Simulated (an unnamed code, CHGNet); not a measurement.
For TaC (model structure, started from the NbAs type, I4₁md, No. 109, 4 atoms in the cell), the machine-learned potential CHGNet 0.3.0 (trained on PBE and PBE+U data) gives:

| Property | Value |
|---|---|
| lattice parameter a | 2.940 Å |
| lattice parameter c | 10.749 Å |

Question: What does PBE-D3(BJ) in the unnamed code (plane waves, PAW) give for the same quantities?

Answer: 
- lattice constant a: 2.929 Å (decreases by 0.4 %)
- lattice parameter c: 10.555 Å (falls by 1.8 %)

Changes are worked out from the printed values.

Unless a cell is named, each level is at its own relaxed cell (CHGNet 0.3.0 11.61, PBE-D3(BJ) 11.32 Å³/atom).

Levels without +SOC leave out spin–orbit coupling, which shifts energies and cells of such heavy elements.

Caveats: the cell moved over 20 % in volume from its start (CHGNet 0.3.0). The unnamed code's density-functional and Hartree–Fock values are scalar-relativistic unless marked +SOC, with PAW data made under PBE.

A model structure was made by putting elements into a prototype or built by hand; it is no filed structure, need not be a known phase, and can be a saddle point held by its symmetry.

The unnamed code is an electronic-structure program.
